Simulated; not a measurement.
Consider a (001) superlattice of 10 double layers of AlAs and 8 of InAs (both in the zinc blende type), in-plane lattice that of AlAs; the cell holds Al10As18In8.

These are PBE (plane waves to 420 eV, PAW) values and carry that method's errors. No spin–orbit coupling; PBE gaps are too small against experiment. Its k-point mesh 8×8×1, Fermi–Dirac width 0.01 eV.

Problem. Predict its period and gap.

Solution. The period is 55.24 Å, the in-plane lattice vector comes out as 4.051 Å and the strain of bulk InAs held on this lattice, in plane and along the normal is -7.40 %, then +7.54 %. The PBE gap of the superlattice over the mesh and listed points off it comes out as under 0.05 eV.
